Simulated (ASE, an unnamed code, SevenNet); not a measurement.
# Equilibrium lattice constant a of L1₂ (Cu3Au-type) Cu₃Au: levels of theory against measurement

Reference value: 3.75 Å (measured, temperature not stated, no zero-point or thermal correction; as tabulated in Nepal et al. (2019), arXiv:1905.09348).

What do EMT, SevenNet-0, LDA, PBE, rVV10, HSE06, Hartree–Fock give, and how far is each from the reference?


```
level (code)           value (Å)  difference (%)
---------------------  ---------  --------------
EMT (ASE)                  3.708           -1.12
SevenNet-0                 3.774           +0.64
LDA (unnamed code)               3.671           -2.11
PBE (unnamed code)               3.780           +0.80
rVV10 (unnamed code)             3.806           +1.49
HSE06 (unnamed code)             3.773           +0.61
Hartree–Fock (unnamed code)      4.049           +7.97
```

The reference's temperature isn't stated, so close values are not ranked against it. Off by more than 1.25 %, or 1.75 % on the side where a correction would as a rule narrow the miss (bounds picked here): Hartree–Fock (+7.97 %), LDA (-2.11 %), rVV10 (+1.49 %).

The measured value isn't corrected to a static lattice, so vibrations enter the comparison. A static lattice is as a rule a little smaller than the measured one.  Density-functional levels without +SOC have no spin–orbit coupling. HSE06: exact exchange on metals is sensitive to the k mesh and can open a false gap. Hartree–Fock: it leaves out electron correlation, which helps to bind such metals, so a lattice that is far too large is expected. Hartree–Fock: the run has no spin polarisation, so it can have missed a magnetic state. Cutoffs and k meshes differ between the levels. The unnamed code's density-functional and Hartree–Fock values are scalar-relativistic unless marked +SOC, with PAW data made under PBE.

Empirical potentials (EMT) are fitted to chosen data: where that held the value shown, agreement is built in, and what lay outside the fit can be far off. Machine-learned potentials (SevenNet-0) are trained on DFT data: a solid inside that data is no test of them.

Differences are worked out from the printed values.

The unnamed code is a first-principles code.
